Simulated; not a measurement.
Base system: ZnInGaO₄ (space group R3m, No. 160; a = 3.315 Å, c = 25.751 Å (hexagonal axes)), an ordered model cell with Ga and Zn in separate layers; in the real crystal they share one site at random.

It is then changed as follows: cell and atoms relaxed at a pressure of 7 GPa.

Levels (PAW): PBEsol (420 eV, spin-orbit coupling left out); PBEsol+SOC (420 eV, with spin-orbit coupling).

The geometry is relaxed with PBEsol.

| Item | Value |
|---|---|
| PBEsol lowest conduction level above the VBM at special points | Γ 1.32 eV; T 2.72 eV; L 5.31 eV; F 5.43 eV |
| PBEsol pressure | 7.00 GPa |
| PBEsol width of the top valence band | 0.56 eV |
| PBEsol valence-band top at Γ | 0.00, 0.00, -0.64 eV |

With PBEsol+SOC at the same geometry, the lowest conduction level above the VBM at special points goes from Γ 1.32 eV; T 2.72 eV; L 5.31 eV; F 5.43 eV to Γ 1.29 eV; T 2.70 eV; L 5.28 eV; F 5.41 eV; the pressure stays essentially unchanged (7.00 GPa against 6.97 GPa); the width of the top valence band is nearly the same (0.56 eV against 0.57 eV); the valence-band top at Γ (three highest Kramers pairs, from the VBM) becomes 0.00, -0.05, -0.66 eV (PBEsol: 0.00, 0.00, -0.64 eV).

Single points use the geometry relaxed with PBEsol. The spin-orbit shifts are approximate. The levels and masses belong to the bands next to the band gap. Load acts through the strain it causes; cell and atoms are relaxed under it. Stability against distortions was not tested. No other phases were tried under pressure.
